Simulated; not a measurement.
The parent structure is Hf in the hcp (Mg type) structure (space group P6_3/mmc, No. 194; a = 3.204 Å, c = 5.073 Å; relaxed with 0.1 eV smearing). Axes: x lies along a and z along c of the hexagonal cell.

Structures relaxed with PBE (plane waves to 420 eV, PAW, no spin-orbit coupling).

Base:

Simulated powder pattern, Cu Kα1, λ = 1.54056 Å (kinematic, ideal powder, no thermal factors, no anomalous dispersion; the 10 strongest lines at most, above 2 %, up to 2θ = 90°):

```tsv
2θ (°)	I/Imax (%)	hkl
32.23	24	(100)
35.36	25	(002)
36.89	100	(101)
48.59	16	(102)
57.48	19	(110)
64.48	20	(103)
69.32	22	(112)
70.28	16	(201)
78.52	3.9	(202)
83.80	3.4	(104)
```

After one change:

Simulated powder pattern, Cu Kα1, λ = 1.54056 Å (kinematic, ideal powder, no thermal factors, no anomalous dispersion; the 10 strongest lines at most, above 2 %, up to 2θ = 90°):

```csv
2θ (°),I/Imax (%)
31.51,21
32.23,13
35.36,35
36.26,100
36.89,44
48.08,14
57.03,18
64.06,20
68.66,15
68.91,21
```

What was done to the base?
A) uniaxial strain ε_xx = +2.00 %
B) uniaxial strain ε_xx = −2.50 %
C) uniaxial strain ε_xx = +3.00 %
D) uniaxial strain ε_xx = −1.00 %

C, uniaxial strain ε_xx = +3.00 %. Its volume per atom is 23.22 Å³ against 22.55 Å³, and its space group is Cmcm (No. 63).

Whether these cells are dynamically stable was not tested. All final runs are without spin polarisation.

The program is an electronic-structure code.
